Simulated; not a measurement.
Start from BN in the wurtzite structure (space group P6_3mc, No. 186; a = 2.541 Å, c = 4.203 Å). Axes: x lies along a and z along c of the hexagonal cell.

Calculations: plane-wave PAW DFT at the PBEsol level (unnamed code 420 eV), no spin-orbit coupling.

For the base:

```
Property                                      Value
-----------------------------  --------------------
Pressure                                   0.00 GPa
Band gap                                    4.96 eV
Shortest interatomic distance               1.559 Å
Valence-band top at Γ          0.00, 0.00, -0.28 eV
```

One thing is altered: uniaxial strain ε_xx = −2.40 %, all other strain components held at zero; the atoms relax in the strained cell.

Question: How does this affect the pressure?

Answer: The pressure (mean of the normal stresses, compression positive) goes from zero to 9.86 GPa.

Question: Estimate the effect on the band gap.

Answer: The band gap falls by 0.238 eV (4.96 eV → 4.73 eV).

Question: How does this affect the shortest interatomic distance?

Answer: The shortest interatomic distance drops by 0.0215 Å, from 1.559 Å to 1.538 Å.

Question: Predict the new valence-band top at Γ.

Answer: The valence-band top at Γ (three highest levels, from the VBM) changes from 0.00, 0.00, -0.28 eV to 0.00, -0.23, -0.49 eV.

No phonon test of stability was made.
